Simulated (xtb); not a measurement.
xtb 6.7.1, GFN2-xTB: c1ccc2c(c1)oc1cc(-c3cc4cc5sccc5cc4s3)ccc12, 37 atoms. The geometry is a generated start, not checked to be a minimum at this level.

| Item | Result |
|---|---|
| run flags | --grad |
| method | GFN2-xTB |
| --acc | 1 (default) |
| --etemp (K) | 300 (default) |
| basis functions | 124 |
| valence electrons | 118 |

One run each on 1 thread. Values of broydamp tried: 0.02, 0.05, 0.1, 0.2, 0.4 (default), 0.6, 0.8, 1.

Question: Which value of broydamp needs the fewest SCC iterations, and what happens away from it?

Answer: Fewest SCC iterations, within one of each other: 0.2 with 13, 0.4 (default) with 12, 0.6 with 13. The count rises to 20 at 0.02. All converge to one solution.

```csv
broydamp,SCC iterations,end
0.02,20,same solution
0.05,17,same solution
0.1,15,same solution
0.2,13,same solution
0.4 (default),12,same solution
0.6,13,same solution
0.8,14,same solution
1,14,same solution
```
